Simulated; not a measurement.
Start of a relaxation of an H-capped wurtzite BeO nanowire along [0001], 12 atoms a period besides the caps:

```yaml
crystal:
  lattice:
    - [16.00000, 0.00000, 0.00000]
    - [0.00000, 17.00000, 0.00000]
    - [0.00000, 0.00000, 4.40000]
  atoms:
    - { symbol: Be, position: [0.41531, 0.45398, 0.00000] }
    - { symbol: O, position: [0.41531, 0.45398, 0.37600] }
    - { symbol: Be, position: [0.41531, 0.54602, 0.50000] }
    - { symbol: O, position: [0.41531, 0.54602, 0.87600] }
    - { symbol: Be, position: [0.50000, 0.40796, 0.50000] }
    - { symbol: O, position: [0.50000, 0.40796, 0.87600] }
    - { symbol: Be, position: [0.50000, 0.59204, 0.00000] }
    - { symbol: O, position: [0.50000, 0.59204, 0.37600] }
    - { symbol: Be, position: [0.58469, 0.45398, 0.00000] }
    - { symbol: O, position: [0.58469, 0.45398, 0.37600] }
    - { symbol: Be, position: [0.58469, 0.54602, 0.50000] }
    - { symbol: O, position: [0.58469, 0.54602, 0.87600] }
    - { symbol: H, position: [0.34887, 0.41788, 0.90272] }
    - { symbol: H, position: [0.36420, 0.42621, 0.45083] }
    - { symbol: H, position: [0.34887, 0.58212, 0.40272] }
    - { symbol: H, position: [0.36420, 0.57379, 0.95083] }
    - { symbol: H, position: [0.50000, 0.33576, 0.40272] }
    - { symbol: H, position: [0.50000, 0.35242, 0.95083] }
    - { symbol: H, position: [0.50000, 0.66424, 0.90272] }
    - { symbol: H, position: [0.50000, 0.64758, 0.45083] }
    - { symbol: H, position: [0.65113, 0.41788, 0.90272] }
    - { symbol: H, position: [0.63580, 0.42621, 0.45083] }
    - { symbol: H, position: [0.65113, 0.58212, 0.40272] }
    - { symbol: H, position: [0.63580, 0.57379, 0.95083] }
```

Calculation: PBE (plane waves to 420 eV, PAW). Mesh 1×1×8. No spin polarisation. One-dimensional cell, images about 11 Å apart. An idealised model, cut from the bulk lattice. Fermi–Dirac width 0.02 eV. Atoms and the period are free.

Task: What does it relax into, and how much energy is released?

Result: The free energy falls by 1.593 eV a period.

```yaml
crystal:
  lattice:
    - [16.00000, 0.00000, 0.00000]
    - [0.00000, 17.00000, 0.00000]
    - [0.00000, 0.00000, 4.31338]
  atoms:
    - { symbol: Be, position: [0.40765, 0.44982, 0.99271] }
    - { symbol: O, position: [0.41546, 0.45406, 0.37755] }
    - { symbol: Be, position: [0.40765, 0.55018, 0.49271] }
    - { symbol: O, position: [0.41546, 0.54594, 0.87755] }
    - { symbol: Be, position: [0.50000, 0.39963, 0.49271] }
    - { symbol: O, position: [0.50000, 0.40812, 0.87755] }
    - { symbol: Be, position: [0.50000, 0.60037, 0.99271] }
    - { symbol: O, position: [0.50000, 0.59188, 0.37755] }
    - { symbol: Be, position: [0.59235, 0.44982, 0.99271] }
    - { symbol: O, position: [0.58454, 0.45406, 0.37755] }
    - { symbol: Be, position: [0.59235, 0.55018, 0.49271] }
    - { symbol: O, position: [0.58454, 0.54594, 0.87755] }
    - { symbol: H, position: [0.33948, 0.41278, 0.84790] }
    - { symbol: H, position: [0.37005, 0.42939, 0.51140] }
    - { symbol: H, position: [0.33948, 0.58722, 0.34790] }
    - { symbol: H, position: [0.37005, 0.57061, 0.01140] }
    - { symbol: H, position: [0.50000, 0.32556, 0.34786] }
    - { symbol: H, position: [0.50000, 0.35877, 0.01140] }
    - { symbol: H, position: [0.50000, 0.67444, 0.84786] }
    - { symbol: H, position: [0.50000, 0.64123, 0.51140] }
    - { symbol: H, position: [0.66052, 0.41278, 0.84790] }
    - { symbol: H, position: [0.62995, 0.42939, 0.51140] }
    - { symbol: H, position: [0.66052, 0.58722, 0.34790] }
    - { symbol: H, position: [0.62995, 0.57061, 0.01140] }
```
